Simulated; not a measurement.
Start of a relaxation of cubic KTaO3 (0 0 1) on zinc-blende GaP (0 0 1) (film strained to the substrate, started from cuts of the bulks and a machine-learned relaxation; slabs Ga6P5 and K2Ta3O8, which can lie off the formulas), prepared with a machine-learned potential:

```xyz
24
Lattice="3.8942 0.0000 0.0018 0.0000 3.8942 0.0018 0.0126 0.0126 27.2817" Properties=species:S:1:pos:R:3 pbc="T T T"
Ga     0.0059     0.0137     4.1577
Ga     1.9530     1.9466     1.4812
Ga     0.0000     0.0050     9.6010
Ga     1.9497     1.9547     6.8682
Ga     0.0081     0.0017    14.9880
Ga     1.9410     1.9488    12.3114
P      0.0049     1.9595     2.7864
P      0.0020     1.9527     8.2346
P      1.9519     0.0087     5.4925
P     -0.0047     1.9498    13.6827
P      1.9460     0.0028    10.9767
K      3.2598     2.6080    19.8003
Ta     1.3137     0.6579    17.8250
O      3.2629     0.6726    17.8150
O      1.3242     2.6087    17.6005
O      1.3117     0.6599    19.8245
K      3.2535     2.6017    23.9542
Ta     1.3083     0.6589    21.8754
O      3.2552     0.6594    21.8812
O      1.3078     2.6063    21.8715
O      1.3074     0.6556    23.9264
Ta     1.3094     0.6536    25.9258
O      3.2528     0.6431    26.1522
O      1.2947     2.5986    25.9376
```

Method: PBE (plane waves to 420 eV, PAW). No spin–orbit coupling; the runs are not spin-polarised. Its k-point mesh 6×6×1, Fermi–Dirac width 0.05 eV.

Held fixed: cell quantities a, b, gamma; free forces relaxed under 0.04 eV/Å.

### Question
What does it relax into, and how much energy is released?

### Answer
The energy falls by 1.490 eV, and the end has space group C2, which the start had and the run cannot lower.

```xyz
24
Lattice="3.8939 -0.0003 -0.0518 -0.0003 3.8939 -0.0518 -0.3628 -0.3628 27.2739" Properties=species:S:1:pos:R:3 pbc="T T T"
Ga    -0.3510     0.0098     4.1059
Ga     1.5562     1.3323     1.3358
Ga    -0.2691     0.0907     9.6071
Ga     1.6371     1.9969     6.8038
Ga     0.3955     0.1716    15.0751
Ga     1.7180     2.0788    12.3050
P     -0.3721     1.9404     2.6727
P     -0.2907     2.0185     8.2054
P      1.6154     0.0297     5.4548
P     -0.2126     2.0999    13.7382
P      1.6981     0.1124    10.9561
K      3.0518     2.1770    19.7155
Ta     1.1438     0.2019    17.7850
O      3.0135     0.2057    17.6369
O      1.0541     2.1519    17.6693
O      1.0573     0.2389    19.7993
K      3.0815     2.2068    23.8657
Ta     1.1139     0.2511    21.8424
O      3.0521     0.2584    21.8181
O      1.1063     2.2068    21.8150
O      1.1261     0.3078    23.8855
Ta     1.1631     0.2212    25.8998
O      3.1070     0.3105    25.9637
O      1.1590     2.2454    25.9962
```
